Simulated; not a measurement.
The reference is MgTe in the wurtzite structure (space group P6_3mc, No. 186; a = 4.561 Å, c = 7.412 Å). Axes: x lies along a and z along c of the hexagonal cell.

Structures relaxed with the program, PBEsol, PAW, cutoff 420 eV, scalar-relativistic without spin-orbit coupling.

Base:

Simulated powder pattern, Cu Kα1, λ = 1.54056 Å (kinematic, ideal powder, no thermal factors, no anomalous dispersion; the 10 strongest lines at most, above 2 %, up to 2θ = 90°):

| 2θ (°) | I/Imax (%) | hkl |
|---|---|---|
| 22.49 | 45 | (100) |
| 23.99 | 37 | (002) |
| 25.53 | 100 | (101) |
| 33.12 | 24 | (102) |
| 39.48 | 41 | (110) |
| 43.15 | 43 | (103) |
| 46.73 | 36 | (112) |
| 47.61 | 18 | (201) |
| 59.91 | 16 | (203) |
| 74.14 | 17 | (213) |

The change: tensile biaxial strain of 1.80 % in the plane normal to [001], as in epitaxy on a mismatched substrate; the out-of-plane cell vector and the atoms relax.

After the change:

Simulated powder pattern, Cu Kα1, λ = 1.54056 Å (kinematic, ideal powder, no thermal factors, no anomalous dispersion; the 10 strongest lines at most, above 2 %, up to 2θ = 90°):

```
2θ (°)  I/Imax (%)    hkl
------  ----------  -----
22.09           47  (100)
24.42           36  (002)
25.28          100  (101)
33.16           25  (102)
38.75           43  (110)
43.50           41  (103)
46.34           38  (112)
46.83           19  (201)
62.36           16  (211)
73.44           17  (213)
```

The indices refer to the base's conventional cell; one index is shown for lines that coincide.

Whether these cells are dynamically stable was not tested.
